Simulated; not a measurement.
A periodic model of 3C silicon carbide, B on a Si site: The frame is taken from a snapshot of dynamics held at 150 K (mean kinetic temperature of the stretch 149 K), run with the CHGNet potential and a short-range wall. The name is that of the starting crystal, which the dynamics can distort; the cell is held at a set size, which can lie a per cent or two off the relaxed lattice, and any defect was built in by hand and is neutral. The stretch lasted under a few ps.

```xyz
64
Lattice="8.8912 0.0000 0.0000 0.0000 8.8912 0.0000 0.0000 0.0000 8.8912" Properties=species:S:1:pos:R:3 pbc="T T T"
Si     0.0680     8.8706     8.7984
C      1.0935     1.1628     3.3841
Si     0.0362     2.2487     2.2147
C      1.1771     3.4058     1.1159
Si     2.2683     8.8089     2.3627
C      3.3349     1.0570     1.1406
Si     2.2839     2.2642     8.8834
C      3.3231     3.3122     3.3520
Si     0.0508     8.8758     4.4986
C      1.1339     1.0909     7.7422
Si     0.0334     2.2093     6.6586
C      1.0631     3.3318     5.5564
Si     2.2108     8.8615     6.5946
C      3.3845     1.1096     5.5748
Si     2.2385     2.1943     4.4826
C      3.3148     3.4086     7.7418
Si     8.8784     4.4285     0.0544
C      1.1185     5.7114     3.4038
Si     0.0551     6.7665     2.2640
C      1.1598     7.8198     1.0895
Si     2.2445     4.5329     2.2234
C      3.3515     5.5499     1.1008
Si     2.2871     6.6302     8.8632
C      3.2592     7.6451     3.5023
Si     8.8524     4.4803     4.4481
C      1.0796     5.5313     7.7436
Si     0.0192     6.6700     6.6315
C      1.1837     7.7286     5.4456
Si     2.2232     4.4774     6.6317
C      3.1809     5.6894     5.4783
B      2.2439     6.6137     4.4046
C      3.3264     7.7723     7.7013
Si     4.4147     0.0170     8.8803
C      5.5184     1.1067     3.2997
Si     4.3932     2.2199     2.2610
C      5.5445     3.3382     1.1429
Si     6.6758     8.8696     2.1716
C      7.8378     1.1180     1.1108
Si     6.6319     2.2366     0.0557
C      7.7461     3.3235     3.3497
Si     4.4659     8.8630     4.4825
C      5.6124     1.1128     7.8064
Si     4.3967     2.1995     6.7026
C      5.4683     3.3630     5.5096
Si     6.6910     8.8305     6.7101
C      7.7520     1.0817     5.5751
Si     6.5534     2.1653     4.4562
C      7.7757     3.2756     7.7889
Si     4.4328     4.4152     8.8260
C      5.5995     5.5577     3.3372
Si     4.4266     6.6821     2.2133
C      5.5283     7.8053     1.0577
Si     6.6975     4.4331     2.2738
C      7.7760     5.6655     1.1805
Si     6.7036     6.6165     0.0087
C      7.8192     7.8753     3.3072
Si     4.3724     4.5459     4.4252
C      5.5071     5.5292     7.7032
Si     4.3834     6.6767     6.5841
C      5.6092     7.7806     5.5583
Si     6.6095     4.3303     6.6604
C      7.7489     5.6068     5.5465
Si     6.6963     6.7275     4.4649
C      7.7960     7.7294     7.7755
```

Method: PBE, scalar-relativistic without spin-orbit coupling (plane waves to 420 eV, PAW). Sampling: a 2×2×2 Γ-centred mesh; Fermi-Dirac width 0.01 eV; collinear spin, started from moments on atoms next to the defect (it ended at a net 0.0 μB; no other start was tried, so the spin state can be metastable).

**Question.** What static pressure (without the ions' kinetic part) does the frame have on this sampling and cutoff?

**Answer.** -10.12 GPa

**Question.** Give the DFT forces beside those of the CHGNet potential, and the mean absolute difference of the components.

**Answer.** 
| atom | Fx | Fy | Fz | Fx CHGNet | Fy CHGNet | Fz CHGNet |
|---|---|---|---|---|---|---|
| Si1 | -0.67 | 0.22 | 1.67 | -0.33 | 0.08 | 0.95 |
| C2 | 0.85 | -0.88 | -0.26 | 0.42 | -0.47 | -0.30 |
| Si3 | -0.20 | -0.20 | 0.40 | -0.16 | -0.12 | 0.17 |
| C4 | -0.68 | -0.85 | 0.10 | -0.31 | -0.47 | 0.08 |
| Si5 | -0.94 | 0.77 | -1.14 | -0.41 | 0.46 | -0.63 |
| C6 | -0.17 | 0.97 | 0.04 | -0.30 | 0.43 | 0.05 |
| Si7 | -1.05 | -0.80 | 0.34 | -0.44 | -0.51 | 0.24 |
| C8 | -0.40 | 1.17 | -0.08 | -0.29 | 0.69 | -0.04 |
| Si9 | -0.71 | 0.52 | -0.98 | -0.39 | 0.40 | -0.29 |
| C10 | 0.57 | 0.64 | -0.22 | 0.49 | 0.40 | -0.01 |
| Si11 | -0.99 | -0.21 | 0.10 | -0.56 | -0.10 | -0.04 |
| C12 | 0.96 | 0.27 | -0.10 | 0.50 | 0.22 | -0.11 |
| Si13 | 0.30 | -0.28 | 0.20 | 0.03 | -0.16 | 0.09 |
| C14 | -0.83 | -0.28 | -0.12 | -0.32 | -0.19 | -0.03 |
| Si15 | -0.42 | 0.80 | -0.26 | -0.26 | 0.48 | -0.12 |
| C16 | 0.17 | -1.51 | 0.16 | -0.09 | -0.78 | -0.03 |
| Si17 | -0.04 | 0.91 | -0.90 | -0.07 | 0.49 | -0.55 |
| C18 | 1.08 | -1.25 | -0.02 | 0.81 | -0.64 | 0.35 |
| Si19 | -0.20 | -0.29 | -0.44 | -0.09 | -0.10 | -0.32 |
| C20 | 0.30 | -0.60 | 0.16 | 0.29 | -0.37 | 0.07 |
| Si21 | -0.64 | -0.53 | 1.10 | -0.33 | -0.18 | 0.79 |
| C22 | 0.45 | 0.18 | -0.30 | 0.27 | 0.13 | -0.16 |
| Si23 | -1.31 | 0.70 | -0.18 | -0.78 | 0.43 | -0.20 |
| C24 | 0.72 | 0.71 | -1.08 | 0.23 | 0.07 | -0.27 |
| Si25 | 0.53 | 0.22 | -0.13 | 0.32 | 0.17 | -0.14 |
| C26 | 0.45 | 0.26 | 0.78 | 0.19 | 0.07 | 0.56 |
| Si27 | 0.34 | -0.37 | -0.31 | 0.30 | -0.07 | -0.27 |
| C28 | -0.22 | -0.23 | 0.82 | 0.25 | -0.70 | 0.17 |
| Si29 | -1.11 | 0.38 | -0.59 | -0.62 | 0.25 | -0.28 |
| C30 | 0.81 | -1.04 | -0.33 | 0.21 | -0.21 | -0.51 |
| B31 | -0.74 | 0.53 | 0.52 | -0.61 | 0.29 | 0.11 |
| C32 | 0.19 | 0.31 | 0.90 | 0.11 | 0.16 | 0.54 |
| Si33 | 0.41 | -0.50 | -0.42 | 0.13 | -0.21 | -0.32 |
| C34 | -0.03 | -0.80 | 0.19 | 0.06 | -0.57 | 0.15 |
| Si35 | 0.60 | -0.10 | -0.66 | 0.22 | -0.01 | -0.40 |
| C36 | -0.34 | 0.22 | -0.30 | -0.21 | 0.14 | -0.10 |
| Si37 | 0.16 | 0.89 | 0.30 | 0.04 | 0.49 | 0.02 |
| C38 | -0.45 | -0.07 | -0.53 | -0.21 | -0.01 | -0.27 |
| Si39 | 1.14 | -0.68 | -0.29 | 0.62 | -0.34 | -0.09 |
| C40 | 0.47 | -0.29 | 0.07 | 0.32 | -0.24 | 0.16 |
| Si41 | -0.34 | -0.36 | -0.49 | -0.25 | -0.18 | -0.38 |
| C42 | -1.38 | 0.01 | -0.20 | -0.75 | -0.03 | -0.17 |
| Si43 | 1.25 | 0.58 | -0.45 | 0.77 | 0.27 | -0.22 |
| C44 | 0.12 | -0.80 | 0.65 | -0.06 | -0.36 | 0.29 |
| Si45 | -0.03 | 0.84 | -0.31 | -0.02 | 0.60 | -0.11 |
| C46 | 0.15 | 0.22 | 0.22 | 0.11 | 0.09 | -0.08 |
| Si47 | 1.42 | 0.71 | -0.11 | 0.83 | 0.39 | 0.09 |
| C48 | -0.20 | 0.75 | 0.31 | -0.01 | 0.47 | 0.22 |
| Si49 | 0.74 | 0.87 | 1.20 | 0.50 | 0.50 | 0.67 |
| C50 | -0.81 | 0.79 | 0.03 | -0.49 | 0.48 | -0.02 |
| Si51 | 0.49 | -0.25 | 0.66 | 0.30 | -0.05 | 0.43 |
| C52 | 0.30 | -0.61 | 0.46 | 0.13 | -0.50 | 0.36 |
| Si53 | -0.55 | 0.68 | -0.57 | -0.29 | 0.41 | -0.38 |
| C54 | 0.54 | -2.02 | -0.19 | 0.44 | -1.13 | -0.10 |
| Si55 | -1.22 | 0.62 | -0.66 | -0.84 | 0.36 | -0.42 |
| C56 | -0.63 | -0.78 | 0.66 | -0.48 | -0.35 | 0.42 |
| Si57 | 0.25 | -0.63 | 0.12 | 0.23 | -0.42 | 0.01 |
| C58 | 0.50 | 0.05 | 0.71 | 0.32 | 0.12 | 0.35 |
| Si59 | 0.62 | -0.15 | 0.20 | 0.42 | -0.18 | 0.29 |
| C60 | -0.87 | 0.22 | 0.31 | -0.53 | 0.11 | 0.12 |
| Si61 | 0.71 | 1.65 | -0.27 | 0.41 | 0.99 | -0.16 |
| C62 | 0.16 | -1.08 | 0.42 | 0.04 | -0.82 | 0.34 |
| Si63 | 0.10 | -0.59 | -1.02 | 0.08 | -0.28 | -0.68 |
| C64 | 0.28 | 0.38 | 0.11 | 0.14 | 0.10 | 0.05 |
(forces in eV/Å)
Mean absolute difference 0.250 eV/Å against an r.m.s. DFT component of 0.65 eV/Å.
